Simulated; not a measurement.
## Migration barriers: interstitial Be in 3C silicon carbide, charge state +2

Defect migration in 3C silicon carbide: interstitial Be, charge state +2. Level of theory: PBE, PAW (plane waves to 420 eV).

Settings: 64 host sites, the relaxed PBE lattice, a 2×2×2 k-point mesh shifted by half a step, smearing 0.01 eV, spin-restricted, no image-charge correction. Static, classical nuclei. The charge state is imposed; whether it is stable for some Fermi level was not computed. Sites that were not tried may lie lower.

Barriers: single points on a 3×3×3 k-point mesh shifted by half a step at the bands' geometries.

```tsv
Route	Start site over the lowest site run (eV)	Hop (Å)	Forward barrier (eV)	Backward barrier (eV)	Neighbours at the start	Neighbours at the saddle	Saddle order	Forward, on the band's own sampling (eV)
Be moves alone to another site	0.00	3.10	2.45	2.45	4 C at 1.84; 6 Si at 2.30 Å	C at 2.02, 2 C at 2.04, 2 C at 2.25, C at 2.27; 2 Si at 2.04, Si at 2.05, Si at 2.17 Å	first order	2.45
```

Paths come from CI-NEB runs.  

The CI-NEB run alone took very roughly 1.9 core-hours.
